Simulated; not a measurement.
Input and output of a self-consistent single point for CaCl2 (P4_2/mnm, 6 atoms in the cell) (unnamed code).

Method of the run: HSE06, default PAW files made with PBE (plane waves; the unnamed code).

```yaml
crystal:
  lattice:
    - [6.49812, 0.00000, 0.00000]
    - [0.00000, 6.49812, 0.00000]
    - [0.00000, 0.00000, 4.24500]
  atoms:
    - { symbol: Ca, position: [0.50000, 0.50000, 0.50000] }
    - { symbol: Ca, position: [0.00000, 0.00000, 0.00000] }
    - { symbol: Cl, position: [0.69680, 0.69680, 0.00000] }
    - { symbol: Cl, position: [0.30320, 0.30320, 0.00000] }
    - { symbol: Cl, position: [0.80320, 0.19680, 0.50000] }
    - { symbol: Cl, position: [0.19680, 0.80320, 0.50000] }
```

Reference input (self-consistent single point, DFT, PBE0, plane waves, default PAW files made with PBE): basis.ecutwfc = 420 eV; kpoints.mp_grid.grid = 3 3 4; hamiltonian.xc = pbe0; hamiltonian.pseudopotentials = {kind: paw} (the program's default PAW files); scf.occupations.method = fixed. This run's input differs from it in these lines:

Unnamed-code input:
```diff
@@ -18,3 +18,3 @@
 hamiltonian:
-  xc: pbe0
+  xc: hse06
   pseudopotentials:
```

The program printed (abridged):

```
   [... inner SCF lines left out ...]
SCF 1 stopped early in 2 iterations: F = -7966.179307 eV  dr2 = 1.15e-4
Functional: x = pbe(κ = 0.804, μ = 0.2195149727645171) + 0.25 (exact − pbe) at short range (hse, ω = 0.20786987370883472 Å⁻¹), c = pbe(β = 0.06672455060314922); HSE06 as pw.x's `hse` composes it (authors' and Libxc's form: `xc: wpbeh`)
Exchange kernel: α = 0.2500, screened, ω = 0.2079 Å⁻¹, Wigner–Seitz truncation, v(0) = 1042.9967 eV·Å³, q-mesh 3×3×4, nearest image of the exchange supercell L = 16.98 Å, pair-density grid 30×30×20, without the augmentation charges, whose exchange [...]
SCF 2 stopped early in 6 iterations: F = -7970.943294 eV  dr2 = 5.35e-7
hybrid outer 1: dexx = +1.484e-2 eV, tail = 2.30e-5 eV
Exchange kernel: α = 0.2500, screened, ω = 0.2079 Å⁻¹, Wigner–Seitz truncation, v(0) = 1042.9967 eV·Å³, q-mesh 3×3×4, nearest image of the exchange supercell L = 16.98 Å, pair-density grid 30×30×20, without the augmentation charges, whose exchange [...]
SCF 3 converged in 5 iterations: F = -7970.943276 eV  dr2 = 3.88e-10
hybrid outer 2: dexx = +4.870e-7 eV, tail = 7.66e-9 eV, Δε = 8.08e-4 eV (about 1.57e-5 eV left of the loop's levels), ΔF = 5.46e-4 eV/Å (tail 1.39e-4)
the search or the solves at the SCF's close seem to have found levels that the self-consistency loop had missed (the run counts 1) …
hybrid SCF converged: 2 outer / 11 inner (+2 warm-up), last move |dexx| = 4.87e-7 eV, tail = 7.66e-9 eV
Stability not checked (fock_operator)
Free energy (F): -7970.943276 eV
Frozen-core exchange: fock
Internal energy: -7970.943276 eV  (E = F + TS)
E sigma→0 (E₀):  -7970.943276 eV
Fermi energy:    0.324210 eV
--- Forces (eV/Å), atoms counted from 1 ---
   [... lines left out ...]
  atom   6  Cl    -0.04928019     0.04928019     0.00000000
--- Stress (GPa, compression-positive) ---
       -1.038687       0.000000       0.000000
        0.000000      -1.038687       0.000000
        0.000000       0.000000      -1.373444
  P = ⅓ Tr σ = -1.1503 GPa (-11.503 kbar)
  The stress holds the Pulay correction. Without it, at fixed plane waves, as pw.x and ABINIT print it: P = -1.1517 GPa
```

The run converged, with 13 iterations in all over 3 SCF loops. Against the reference run the pressure moves little (-1.19 to -1.15 GPa), the largest force hardly changes (0.071 to 0.070 eV/Å) and the gap on the mesh goes from 7.456 to 6.716 eV.

The starting cell comes from a database of computed structures (which also holds hypothetical and non-ambient phases and stackings), without a prior relaxation at this level. Its lattice was rescaled by a random factor within 2.5 % of one. The unnamed code's pressure includes its estimate of the finite-basis (Pulay) stress.

Cost on one core of a shared machine: roughly 80 s.
